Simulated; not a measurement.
An input for SnS2 on WSe2 (WSe2 trigonal-prismatic (1H); SnS2 octahedral (1T); layers strained to one cell):

Input:
```yaml
crystal:
  lattice:
    - [9.856430348, 0.0, 0.0]
    - [-4.928215174, 8.535919168, 0.0]
    - [0.0, 0.0, 27.52]
  atoms:
    - { symbol: Se, position: [0.2222222, 0.1111111, 0.3270349] }
    - { symbol: Se, position: [0.2222222, 0.4444444, 0.3270349] }
    - { symbol: Se, position: [0.2222222, 0.7777778, 0.3270349] }
    - { symbol: Se, position: [0.5555556, 0.1111111, 0.3270349] }
    - { symbol: Se, position: [0.5555556, 0.4444444, 0.3270349] }
    - { symbol: Se, position: [0.5555556, 0.7777778, 0.3270349] }
    - { symbol: Se, position: [0.8888889, 0.1111111, 0.3270349] }
    - { symbol: Se, position: [0.8888889, 0.4444444, 0.3270349] }
    - { symbol: Se, position: [0.8888889, 0.7777778, 0.3270349] }
    - { symbol: W, position: [0.1111111, 0.2222222, 0.3880814] }
    - { symbol: W, position: [0.1111111, 0.5555556, 0.3880814] }
    - { symbol: W, position: [0.1111111, 0.8888889, 0.3880814] }
    - { symbol: W, position: [0.4444444, 0.2222222, 0.3880814] }
    - { symbol: W, position: [0.4444444, 0.5555556, 0.3880814] }
    - { symbol: W, position: [0.4444444, 0.8888889, 0.3880814] }
    - { symbol: W, position: [0.7777778, 0.2222222, 0.3880814] }
    - { symbol: W, position: [0.7777778, 0.5555556, 0.3880814] }
    - { symbol: W, position: [0.7777778, 0.8888889, 0.3880814] }
    - { symbol: Se, position: [0.2222222, 0.1111111, 0.4491279] }
    - { symbol: Se, position: [0.2222222, 0.4444444, 0.4491279] }
    - { symbol: Se, position: [0.2222222, 0.7777778, 0.4491279] }
    - { symbol: Se, position: [0.5555556, 0.1111111, 0.4491279] }
    - { symbol: Se, position: [0.5555556, 0.4444444, 0.4491279] }
    - { symbol: Se, position: [0.5555556, 0.7777778, 0.4491279] }
    - { symbol: Se, position: [0.8888889, 0.1111111, 0.4491279] }
    - { symbol: Se, position: [0.8888889, 0.4444444, 0.4491279] }
    - { symbol: Se, position: [0.8888889, 0.7777778, 0.4491279] }
    - { symbol: S, position: [0.1904762, 0.952381, 0.565407] }
    - { symbol: S, position: [0.047619, 0.2380952, 0.565407] }
    - { symbol: S, position: [0.3333333, 0.6666667, 0.565407] }
    - { symbol: S, position: [0.6190476, 0.0952381, 0.565407] }
    - { symbol: S, position: [0.4761905, 0.3809524, 0.565407] }
    - { symbol: S, position: [0.7619048, 0.8095238, 0.565407] }
    - { symbol: S, position: [0.9047619, 0.5238095, 0.565407] }
    - { symbol: Sn, position: [0.3809524, 0.9047619, 0.619186] }
    - { symbol: Sn, position: [0.2380952, 0.1904762, 0.619186] }
    - { symbol: Sn, position: [0.5238095, 0.6190476, 0.619186] }
    - { symbol: Sn, position: [0.8095238, 0.047619, 0.619186] }
    - { symbol: Sn, position: [0.6666667, 0.3333333, 0.619186] }
    - { symbol: Sn, position: [0.952381, 0.7619048, 0.619186] }
    - { symbol: Sn, position: [0.0952381, 0.4761905, 0.619186] }
    - { symbol: S, position: [0.1428571, 0.7142857, 0.6729651] }
    - { symbol: S, position: [0.0, 0.0, 0.6729651] }
    - { symbol: S, position: [0.2857143, 0.4285714, 0.6729651] }
    - { symbol: S, position: [0.5714286, 0.8571429, 0.6729651] }
    - { symbol: S, position: [0.4285714, 0.1428571, 0.6729651] }
    - { symbol: S, position: [0.7142857, 0.5714286, 0.6729651] }
    - { symbol: S, position: [0.8571429, 0.2857143, 0.6729651] }
  symmetry: { detect: true }
basis:
  ecutwfc: 420
  ecutrho_ratio: 4
  xc_grid: 2
kpoints:
  mp_grid: { grid: [3, 3, 1] }
hamiltonian:
  xc: pbe
  dispersion: d3bj
  pseudopotentials: { kind: paw }
scf:
  n_extra_bands: 36
  occupations: { method: fermi_dirac, width: 0.01 }
output:
  forces: true
  eigenstates:
    kpoints:
      - [0.0, 0.0, 0]
      - [-0.5, 0.0, 0]
      - [-0.5, -0.5, 0]
      - [-0.333333, -0.333333, 0]
      - [-0.166667, -0.166667, 0]
    e_range: [-3, 3.5]
    localisation: true
efield:
  axis: 3
  dipole_correction: true
relax:
  f_tol: 0.02
  max_steps: 80
```

Calculation: PBE+D3(BJ) (plane waves to 420 eV, PAW). No spin–orbit coupling. Its k-point mesh 3×3×1, Fermi–Dirac width 0.01 eV. A dipole correction is on.

Task: Write the closing report of this run, without the band table and long remarks, to eight decimals at most.

Result: 
```
SCF converged after 8 iterations
Free energy (F): -246743.749499 eV
Harris-Foulkes:  -246743.749499 eV  (|F-HF|=2.72e-8)
Internal energy: -246743.748616 eV  (E = F + TS)
E sigma→0 (E₀):  -246743.749058 eV
Entropy (-TS):   -0.000883 eV (-0.018 meV/atom)
Fermi energy:    1.777043 eV
Dipole field:    D = -0.007157 V/Å  (p = -0.091578 e·Å, saw-weighted, corrected)
Work function:   Φ+ = 5.2230 eV   Φ− = 5.0261 eV
Levels:          The Fermi level and band energies are counted from a zero that moves with the ramp; work functions are not
--- Per-component energies (eV) ---
  E_band       = -14029.851420
  E_kinetic    = 8996.857748
  E_local      = -700391.944409  (includes V_loc(G=0)·N_el)
  E_nonlocal   = -10521.318947
  E_hartree    = 346754.511146
  E_xc         = -8305.765317
  E_vxc        = -5803.778199  (∫ρ·V_xc dr)
  E_paw        = -148870.963542  (= ΣΔE_a)
  E_vpaw       = 186.114548  (= ΣTr[D̂ρ^β])
  E_aug_tail   = -0.011269  (compensation charges beyond the density's cutoff)
  E_efield     = 0.000328  (sawtooth field / dipole correction)
  E_vefield    = -4.879526  (∫n·V_field dr)
  E_ewald      = 265610.840179
  E_disp       = -15.954533  (pairwise vdW)
  E_smearing   = -0.000883  (= −TS)
  E_closure    = 0.000000  (closes the sum)
  Σ components = -246743.749499   (vs F -246743.749499, Δ=0.00e0)
--- Forces (eV/Å), atoms counted from 1 ---
  atom   1  Se     0.00036100     0.00040264     0.00135777
  atom   2  Se    -0.00005653     0.00039876     0.00130001
  atom   3  Se     0.00037360    -0.00015042     0.00130001
  atom   4  Se    -0.00010759    -0.00001131     0.00039138
  atom   5  Se     0.00004400     0.00009883     0.00039138
  atom   6  Se    -0.00031707    -0.00024833     0.00130001
  atom   7  Se    -0.00052919     0.00011132     0.00135777
  atom   8  Se     0.00006359    -0.00008752     0.00039138
  atom   9  Se     0.00016820    -0.00051395     0.00135777
  atom  10  W      0.00102347    -0.00025573    -0.00148478
  atom  11  W     -0.00062642    -0.00051147     0.00045408
  atom  12  W     -0.00073320    -0.00075848    -0.00148478
  atom  13  W     -0.00004326    -0.00039326     0.00262498
  atom  14  W      0.00075615    -0.00028676     0.00045408
  atom  15  W     -0.00012974     0.00079823     0.00045408
  atom  16  W      0.00036221     0.00015917     0.00262498
  atom  17  W     -0.00031895     0.00023410     0.00262498
  atom  18  W     -0.00029026     0.00101422    -0.00148478
  atom  19  Se    -0.00008978    -0.00080223     0.00089525
  atom  20  Se    -0.00043681    -0.00095320     0.00205554
  atom  21  Se    -0.00060709     0.00085489     0.00205554
  atom  22  Se     0.00066225     0.00013866    -0.00169738
  atom  23  Se    -0.00021104    -0.00064285    -0.00169738
  atom  24  Se     0.00104390     0.00009831     0.00205554
  atom  25  Se     0.00073964     0.00032337     0.00089525
  atom  26  Se    -0.00045121     0.00050420    -0.00169738
  atom  27  Se    -0.00064987     0.00047887     0.00089525
  atom  28  S      0.00291609    -0.00012241     0.00479765
  atom  29  S     -0.00135203     0.00258661     0.00479765
  atom  30  S      0.00000000     0.00000000    -0.00703627
  atom  31  S      0.00493289     0.00462136    -0.00404607
  atom  32  S      0.00153577    -0.00658269    -0.00404607
  atom  33  S     -0.00156406    -0.00246420     0.00479765
  atom  34  S     -0.00646867     0.00196133    -0.00404607
  atom  35  Sn    -0.00554035     0.00051742    -0.00255589
  atom  36  Sn    -0.00196675     0.00263090    -0.00184378
  atom  37  Sn     0.00321827     0.00453938    -0.00255589
  atom  38  Sn    -0.00129506    -0.00301871    -0.00184378
  atom  39  Sn    0.00000000     0.00000000     0.01211620
  atom  40  Sn     0.00326180     0.00038780    -0.00184378
  atom  41  Sn     0.00232208    -0.00505680    -0.00255589
  atom  42  S     -0.00182756     0.00066102     0.00109048
  atom  43  S     0.00000000    0.00000000    -0.00936914
  atom  44  S      0.00034132    -0.00191322     0.00109048
  atom  45  S      0.00148624     0.00125221     0.00109048
  atom  46  S     -0.00031491    -0.00196243    -0.00188733
  atom  47  S     -0.00154206     0.00125393    -0.00188733
  atom  48  S      0.00185697     0.00070850    -0.00188733
  max |Σ_I F_I| component: 6.65e-5 eV/Å
--- Relaxed structure (4 steps of the walk, 3 accepted, 0 SCFs on fresh bases) ---
  F+E_penalty+E_count = -246743.74949940 eV   max|allowed force component| = 1.211e-2 eV/Å
  atoms:
    - { symbol: Se, position: [0.22154718, 0.11132501, 0.32616194] }
    - { symbol: Se, position: [0.22227760, 0.44434170, 0.32629065] }
    - { symbol: Se, position: [0.22206410, 0.77772240, 0.32629065] }
    - { symbol: Se, position: [0.55459352, 0.11055810, 0.32590949] }
    - { symbol: Se, position: [0.55596458, 0.44540648, 0.32590949] }
    - { symbol: Se, position: [0.55565830, 0.77793590, 0.32629065] }
    - { symbol: Se, position: [0.88867499, 0.11022217, 0.32616194] }
    - { symbol: Se, position: [0.88944190, 0.44403542, 0.32590949] }
    - { symbol: Se, position: [0.88977783, 0.77845282, 0.32616194] }
    - { symbol: W, position: [0.11056935, 0.22221195, 0.38756882] }
    - { symbol: W, position: [0.11129146, 0.55535145, 0.38746432] }
    - { symbol: W, position: [0.11164260, 0.88943065, 0.38756882] }
    - { symbol: W, position: [0.44422228, 0.22297639, 0.38701078] }
    - { symbol: W, position: [0.44464855, 0.55594001, 0.38746432] }
    - { symbol: W, position: [0.44405999, 0.88870854, 0.38746432] }
    - { symbol: W, position: [0.77702361, 0.22124589, 0.38701078] }
    - { symbol: W, position: [0.77875411, 0.55577772, 0.38701078] }
    - { symbol: W, position: [0.77778805, 0.88835740, 0.38756882] }
    - { symbol: Se, position: [0.22274678, 0.11248717, 0.44867678] }
    - { symbol: Se, position: [0.22234190, 0.44439222, 0.44884140] }
    - { symbol: Se, position: [0.22205032, 0.77765810, 0.44884140] }
    - { symbol: Se, position: [0.55447981, 0.11170830, 0.44801112] }
    - { symbol: Se, position: [0.55722849, 0.44552019, 0.44801112] }
    - { symbol: Se, position: [0.55560778, 0.77794968, 0.44884140] }
    - { symbol: Se, position: [0.88751283, 0.11025961, 0.44867678] }
    - { symbol: Se, position: [0.88829170, 0.44277151, 0.44801112] }
    - { symbol: Se, position: [0.88974039, 0.77725322, 0.44867678] }
    - { symbol: S, position: [0.19004931, 0.95174017, 0.56678622] }
    - { symbol: S, position: [0.04825983, 0.23830914, 0.56678622] }
    - { symbol: S, position: [0.33333333, 0.66666667, 0.56637414] }
    - { symbol: S, position: [0.62095000, 0.09565327, 0.56740128] }
    - { symbol: S, position: [0.47470327, 0.37905000, 0.56740128] }
    - { symbol: S, position: [0.76169086, 0.80995069, 0.56678622] }
    - { symbol: S, position: [0.90434673, 0.52529673, 0.56740128] }
    - { symbol: Sn, position: [0.38075560, 0.90425375, 0.61995133] }
    - { symbol: Sn, position: [0.23792590, 0.19020185, 0.62028143] }
    - { symbol: Sn, position: [0.52349815, 0.61924440, 0.61995133] }
    - { symbol: Sn, position: [0.80979815, 0.04772405, 0.62028143] }
    - { symbol: Sn, position: [0.66666667, 0.33333333, 0.62058301] }
    - { symbol: Sn, position: [0.95227595, 0.76207410, 0.62028143] }
    - { symbol: Sn, position: [0.09574625, 0.47650185, 0.61995133] }
    - { symbol: S, position: [0.14347273, 0.71415319, 0.67322187] }
    - { symbol: S, position: [0.0, 0.0, 0.67341392] }
    - { symbol: S, position: [0.28584681, 0.42931954, 0.67322187] }
    - { symbol: S, position: [0.57068046, 0.85652727, 0.67322187] }
    - { symbol: S, position: [0.42822228, 0.14170565, 0.67333373] }
    - { symbol: S, position: [0.71348337, 0.57177772, 0.67333373] }
    - { symbol: S, position: [0.85829435, 0.28651663, 0.67333373] }
```

Cost: very roughly 30 core-minutes.
